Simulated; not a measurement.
## Cubic anti-perovskite Mn3GeN in a low-moment ferromagnetic state, pressure series

Base system: Mn₃GeN in the anti-perovskite structure (space group Pm-3m, No. 221; a = 3.716 Å; ferromagnetic, with a low moment of about 0.65 μB per Mn). The compound is known, but this is an idealised model of it: the real nitride is antiferromagnetic and tetragonally distorted at room temperature.

Cell and atoms are relaxed at each pressure within the cubic symmetry.

Method: DFT with PBEsol, PAW potentials and a 420 eV plane-wave cutoff, no spin-orbit coupling.

```json
[
 {"P (GPa)": "-1.99", "V (Å³/atom)": "10.342"},
 {"P (GPa)": "-0.99", "V (Å³/atom)": "10.302"},
 {"P (GPa)": "0.30", "V (Å³/atom)": "10.253"},
 {"P (GPa)": "0.70", "V (Å³/atom)": "10.237"},
 {"P (GPa)": "1.50", "V (Å³/atom)": "10.207"},
 {"P (GPa)": "3.00", "V (Å³/atom)": "10.152"},
 {"P (GPa)": "5.00", "V (Å³/atom)": "10.082"},
 {"P (GPa)": "7.50", "V (Å³/atom)": "9.997"},
 {"P (GPa)": "10.00", "V (Å³/atom)": "9.916"}
]
```

A third-order Birch–Murnaghan fit to these points gives V₀ = 10.26 Å³/atom, B₀ = 267 GPa and B₀′ = 4.8. At pressure 10 GPa the volume is 96.6 % of V₀.

The magnetic state is the one reached from the starting moments; no antiferromagnetic order or higher-moment state was compared, so the volumes and bulk modulus belong to this low-moment state and not to the real material. Load acts through the strain it causes; cell and atoms are relaxed under it. Whether these cells are dynamically stable was not tested. Competing high-pressure phases were not computed.
